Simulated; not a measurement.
Start of a relaxation of PbTiO3/KTaO3 cubic perovskite (001) superlattice K4Pb4Ta3Ti5O24 on KTaO3, with like interfaces (PbTiO3 held in this type, which need not be the stable form; untilted and non-polar, as the cell's symmetry holds it, where a distortion can lie lower):

```yaml
crystal:
  lattice:
    - [4.02460, 0.00000, 0.00000]
    - [0.00000, 4.02460, 0.00000]
    - [0.00000, 0.00000, 31.73839]
  atoms:
    - { symbol: Pb, position: [0.00000, 0.00000, 0.06180] }
    - { symbol: O, position: [0.50000, 0.50000, 0.06180] }
    - { symbol: Ti, position: [0.50000, 0.50000, 0.12360] }
    - { symbol: O, position: [0.50000, 0.00000, 0.12360] }
    - { symbol: O, position: [0.00000, 0.50000, 0.12360] }
    - { symbol: Pb, position: [0.00000, 0.00000, 0.18539] }
    - { symbol: O, position: [0.50000, 0.50000, 0.18539] }
    - { symbol: Ti, position: [0.50000, 0.50000, 0.24719] }
    - { symbol: O, position: [0.50000, 0.00000, 0.24719] }
    - { symbol: O, position: [0.00000, 0.50000, 0.24719] }
    - { symbol: Pb, position: [0.00000, 0.00000, 0.30899] }
    - { symbol: O, position: [0.50000, 0.50000, 0.30899] }
    - { symbol: Ti, position: [0.50000, 0.50000, 0.37079] }
    - { symbol: O, position: [0.50000, 0.00000, 0.37079] }
    - { symbol: O, position: [0.00000, 0.50000, 0.37079] }
    - { symbol: Pb, position: [0.00000, 0.00000, 0.43259] }
    - { symbol: O, position: [0.50000, 0.50000, 0.43259] }
    - { symbol: Ti, position: [0.50000, 0.50000, 0.49438] }
    - { symbol: O, position: [0.50000, 0.00000, 0.49438] }
    - { symbol: O, position: [0.00000, 0.50000, 0.49438] }
    - { symbol: K, position: [0.00000, 0.00000, 0.55698] }
    - { symbol: O, position: [0.50000, 0.50000, 0.55698] }
    - { symbol: Ta, position: [0.50000, 0.50000, 0.62039] }
    - { symbol: O, position: [0.50000, 0.00000, 0.62039] }
    - { symbol: O, position: [0.00000, 0.50000, 0.62039] }
    - { symbol: K, position: [0.00000, 0.00000, 0.68379] }
    - { symbol: O, position: [0.50000, 0.50000, 0.68379] }
    - { symbol: Ta, position: [0.50000, 0.50000, 0.74719] }
    - { symbol: O, position: [0.50000, 0.00000, 0.74719] }
    - { symbol: O, position: [0.00000, 0.50000, 0.74719] }
    - { symbol: K, position: [0.00000, 0.00000, 0.81059] }
    - { symbol: O, position: [0.50000, 0.50000, 0.81059] }
    - { symbol: Ta, position: [0.50000, 0.50000, 0.87400] }
    - { symbol: O, position: [0.50000, 0.00000, 0.87400] }
    - { symbol: O, position: [0.00000, 0.50000, 0.87400] }
    - { symbol: K, position: [0.00000, 0.00000, 0.93740] }
    - { symbol: O, position: [0.50000, 0.50000, 0.93740] }
    - { symbol: Ti, position: [0.50000, 0.50000, 0.00000] }
    - { symbol: O, position: [0.50000, 0.00000, 0.00000] }
    - { symbol: O, position: [0.00000, 0.50000, 0.00000] }
```

Level of theory: PBE (plane waves to 420 eV, PAW). No spin–orbit coupling; the runs are not spin-polarised. Its k-point mesh 9×9×1, Fermi–Dirac width 0.05 eV.

Held fixed: cell quantities a, b, angles; free forces relaxed under 0.02 eV/Å.

### Question
What does it relax into, and how much energy is released?

### Answer
The energy falls by 0.288 eV, and the end has space group P4/mmm, which the start had and the run cannot lower.

```yaml
crystal:
  lattice:
    - [4.02460, 0.00000, 0.00000]
    - [0.00000, 4.02460, 0.00000]
    - [0.00000, 0.00000, 31.71500]
  atoms:
    - { symbol: Pb, position: [0.00000, 0.00000, 0.05619] }
    - { symbol: O, position: [0.50000, 0.50000, 0.06295] }
    - { symbol: Ti, position: [0.50000, 0.50000, 0.12227] }
    - { symbol: O, position: [0.50000, 0.00000, 0.12575] }
    - { symbol: O, position: [0.00000, 0.50000, 0.12575] }
    - { symbol: Pb, position: [0.00000, 0.00000, 0.18309] }
    - { symbol: O, position: [0.50000, 0.50000, 0.18607] }
    - { symbol: Ti, position: [0.50000, 0.50000, 0.24719] }
    - { symbol: O, position: [0.50000, 0.00000, 0.24719] }
    - { symbol: O, position: [0.00000, 0.50000, 0.24719] }
    - { symbol: Pb, position: [0.00000, 0.00000, 0.31130] }
    - { symbol: O, position: [0.50000, 0.50000, 0.30832] }
    - { symbol: Ti, position: [0.50000, 0.50000, 0.37211] }
    - { symbol: O, position: [0.50000, 0.00000, 0.36864] }
    - { symbol: O, position: [0.00000, 0.50000, 0.36864] }
    - { symbol: Pb, position: [0.00000, 0.00000, 0.43819] }
    - { symbol: O, position: [0.50000, 0.50000, 0.43143] }
    - { symbol: Ti, position: [0.50000, 0.50000, 0.49684] }
    - { symbol: O, position: [0.50000, 0.00000, 0.49197] }
    - { symbol: O, position: [0.00000, 0.50000, 0.49197] }
    - { symbol: K, position: [0.00000, 0.00000, 0.55604] }
    - { symbol: O, position: [0.50000, 0.50000, 0.55688] }
    - { symbol: Ta, position: [0.50000, 0.50000, 0.62025] }
    - { symbol: O, position: [0.50000, 0.00000, 0.62025] }
    - { symbol: O, position: [0.00000, 0.50000, 0.62025] }
    - { symbol: K, position: [0.00000, 0.00000, 0.68368] }
    - { symbol: O, position: [0.50000, 0.50000, 0.68376] }
    - { symbol: Ta, position: [0.50000, 0.50000, 0.74719] }
    - { symbol: O, position: [0.50000, 0.00000, 0.74719] }
    - { symbol: O, position: [0.00000, 0.50000, 0.74719] }
    - { symbol: K, position: [0.00000, 0.00000, 0.81071] }
    - { symbol: O, position: [0.50000, 0.50000, 0.81062] }
    - { symbol: Ta, position: [0.50000, 0.50000, 0.87413] }
    - { symbol: O, position: [0.50000, 0.00000, 0.87414] }
    - { symbol: O, position: [0.00000, 0.50000, 0.87414] }
    - { symbol: K, position: [0.00000, 0.00000, 0.93834] }
    - { symbol: O, position: [0.50000, 0.50000, 0.93750] }
    - { symbol: Ti, position: [0.50000, 0.50000, 0.99754] }
    - { symbol: O, position: [0.50000, 0.00000, 0.00241] }
    - { symbol: O, position: [0.00000, 0.50000, 0.00241] }
```
